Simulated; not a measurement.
Candidate structures of WSi2, relaxed level by level: C11b WSi2; WSi2 (P6₂22, No. 180, 9 atoms in the cell; start mp-8939; a measured phase of this formula has another space group); WSi2 (model structure, started from the fluorite type, Fm-3m, No. 225, 3 atoms in the cell). Levels: r²SCAN+rVV10 (plane waves, PAW).

### Question
Rank the structures in energy at 0 K, level by level.

### Answer
Lowest: r²SCAN+rVV10, C11b WSi2. Energies above the lowest of these candidates, meV/atom:

```tsv
structure	r²SCAN+rVV10
C11b WSi2	0
WSi2 (P6₂22, No. 180, 9 atoms in the cell; start mp-8939; a measured phase of this formula has another space group)	72
WSi2 (model structure, started from the fluorite type, Fm-3m, No. 225, 3 atoms in the cell)	942
```

Started from a measured cell: C11b WSi2.

Static-lattice energies; unlike cells have unlike k meshes, which leaves some meV/atom of uncertainty, and other structures than these can lie lower.

Note: the relaxation could not lower the start's symmetry, so the cell can be a saddle point above a distorted one.

A model structure was made by putting elements into a prototype or built by hand; it is no filed structure, need not be a known phase, and can be a saddle point held by its symmetry.

A start named mp-… is a Materials Project structure, which need not be a measured phase.

The program is a code for electronic structure.
